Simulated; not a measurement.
The reference is BN in the zinc blende structure (space group F-43m, No. 216).

```
BN
1.0
    0.00000     1.80284     1.80284
    1.80284     0.00000     1.80284
    1.80284     1.80284     0.00000
N B
1 1
Cartesian
  2.70426   2.70426   2.70426
  0.00000   0.00000   0.00000
```

Cartesian axes are those of the cell as printed.

All numbers come from an electronic-structure code, PBEsol, PAW, cutoff 420 eV, no spin-orbit coupling.

Free-standing slabs (2 atom(s) a layer) normal to [110] with 15 Å of vacuum; in-plane cell held at bulk.

One change was made to it. Results:

| quantity | base | after |
|---|---|---|
| gap character | – | indirect, k = (0.077, 0.222, 0) in the run's primitive reciprocal basis → Γ–X (88 % along) |
| smallest direct gap | 8.81 eV | 5.10 eV |
| shortest interatomic distance | 1.561 Å | 1.407 Å |

### Question
Name the change that was made.
A. 7 layers
B. 2 layers
C. 1 layer

### Answer
B, 2 layers. For comparison, the gap character in the other runs: 7 layers gives indirect, Γ → X; 1 layer gives X → U, two points that differ only along the vacuum, so that gap is in effect direct, at X.

Stability against distortions was not tested. k-point labels follow each cell's own Brillouin zone.
